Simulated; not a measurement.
A structure of (Zr,Si)O2 alloy cell Zr15O32Si (tetragonal zirconia type start) off equilibrium:

```
CELL_PARAMETERS angstrom
      7.25066     0.00040    -0.00133
      0.00040     7.25947     0.00127
     -0.00193     0.00184    10.52408
ATOMIC_POSITIONS crystal
  Zr 0.24927 0.24886 0.24903
  Zr 0.24896 0.24905 0.74933
  Zr 0.24887 0.74833 0.24694
  Zr 0.24876 0.74852 0.73973
  Zr 0.74932 0.24861 0.25258
  Zr 0.74882 0.24712 0.75912
  Zr 0.74900 0.74822 0.24894
  Si 0.74898 0.74796 0.74939
  Zr 0.99948 0.00176 0.99973
  Zr 0.00164 0.99959 0.50033
  Zr 0.99943 0.49667 0.99819
  Zr 0.00173 0.49871 0.49971
  Zr 0.49822 0.00073 0.99853
  Zr 0.49633 0.99919 0.49982
  Zr 0.49892 0.49600 0.99864
  Zr 0.49701 0.49845 0.50034
  O  0.25024 0.00068 0.14398
  O  0.24902 0.02100 0.64144
  O  0.25102 0.49670 0.14353
  O  0.24897 0.47665 0.64091
  O  0.75243 0.99791 0.15251
  O  0.74917 0.94457 0.66294
  O  0.75083 0.49931 0.15183
  O  0.74821 0.55257 0.66187
  O  0.24873 0.99757 0.39366
  O  0.24900 0.95463 0.89334
  O  0.24956 0.50114 0.39337
  O  0.24961 0.54038 0.89264
  O  0.74938 0.99966 0.40479
  O  0.74914 0.04692 0.90976
  O  0.74905 0.49852 0.40412
  O  0.74901 0.44774 0.90932
  O  0.99981 0.24945 0.10482
  O  0.95546 0.24896 0.60556
  O  0.00092 0.74833 0.09393
  O  0.04949 0.74891 0.58903
  O  0.50164 0.24815 0.10469
  O  0.54214 0.24853 0.60556
  O  0.50132 0.74848 0.09398
  O  0.44835 0.74897 0.58845
  O  0.00195 0.24949 0.35495
  O  0.02075 0.24742 0.85729
  O  0.99795 0.74833 0.34644
  O  0.94568 0.74646 0.83603
  O  0.49686 0.24888 0.35492
  O  0.47735 0.24719 0.85732
  O  0.50064 0.74989 0.34643
  O  0.55229 0.74759 0.83573
```

Method: PBE (plane waves to 420 eV, PAW). Spin–orbit coupling is left out. Its k-point mesh 3×3×2, Fermi–Dirac width 0.01 eV.

What forces act on the atoms (eV/Å, in the order given), and what is the pressure?


```tsv
atom	Fx	Fy	Fz
Zr1	0.011	0.007	-0.006
Zr2	-0.003	-0.015	-0.001
Zr3	0.006	-0.010	-0.011
Zr4	0.026	0.013	-0.166
Zr5	-0.004	0.009	-0.024
Zr6	0.018	0.002	0.157
Zr7	0.004	0.002	0.002
Si8	0.001	-0.014	-0.027
Zr9	-0.220	-0.086	-0.077
Zr10	-0.095	-0.229	0.034
Zr11	-0.223	0.087	-0.040
Zr12	-0.093	0.227	0.049
Zr13	0.226	-0.088	-0.045
Zr14	0.097	-0.232	0.038
Zr15	0.230	0.086	-0.039
Zr16	0.111	0.229	0.039
O17	-0.005	0.013	0.159
O18	-0.005	0.217	0.184
O19	-0.001	-0.003	0.172
O20	0.000	-0.234	0.187
O21	-0.020	-0.043	0.234
O22	0.007	0.224	-0.038
O23	-0.021	0.050	0.244
O24	0.009	-0.211	-0.051
O25	-0.001	0.075	0.173
O26	0.001	0.114	0.121
O27	-0.005	-0.091	0.176
O28	-0.013	-0.115	0.112
O29	-0.002	0.070	0.169
O30	0.013	0.063	0.150
O31	-0.009	-0.064	0.170
O32	0.010	-0.051	0.150
O33	0.071	-0.027	-0.154
O34	0.135	-0.005	-0.121
O35	0.053	-0.002	-0.156
O36	0.017	0.000	-0.168
O37	-0.077	-0.005	-0.138
O38	-0.120	0.008	-0.109
O39	-0.064	0.013	-0.165
O40	-0.048	-0.007	-0.115
O41	0.002	-0.002	-0.156
O42	0.239	0.010	-0.175
O43	-0.033	0.003	-0.220
O44	0.186	0.002	0.028
O45	0.004	-0.003	-0.170
O46	-0.248	0.013	-0.184
O47	0.037	-0.007	-0.244
O48	-0.204	0.007	0.053
```

Pressure: -3.90 GPa.
